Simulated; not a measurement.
The parent structure is MgS in the rock salt structure (space group Fm-3m, No. 225; a = 5.2296 Å). Axes: x, y, z lie along the cube axes.

Level of theory: PBE, PAW, 420 eV (spin-orbit coupling left out), earlier PAW set.

Before the change:

```
Quantity                        Result
-----------------------------  -------
Band gap                       2.76 eV
Smallest direct gap            3.60 eV
Shortest interatomic distance  2.615 Å
```

One thing is altered: biaxial strain −1.88 %, plane normal [110], relaxed out of plane (Cartesian); in-plane vectors clamped, the third vector and the atoms free.

Problem. What happens to the band gap, energy relative to the base, smallest direct gap, ratio −ε⊥/ε∥ and shortest interatomic distance?

Solution. The band gap drops by 0.185 eV, from 2.76 eV to 2.57 eV; the energy increases by 6.6 meV/atom; the smallest direct gap grows by 0.04 eV, from 3.60 eV to 3.64 eV; the ratio −ε⊥/ε∥ is 0.58; the shortest interatomic distance decreases by 0.049 Å (2.615 Å → 2.566 Å).

No phonon test of stability was made.
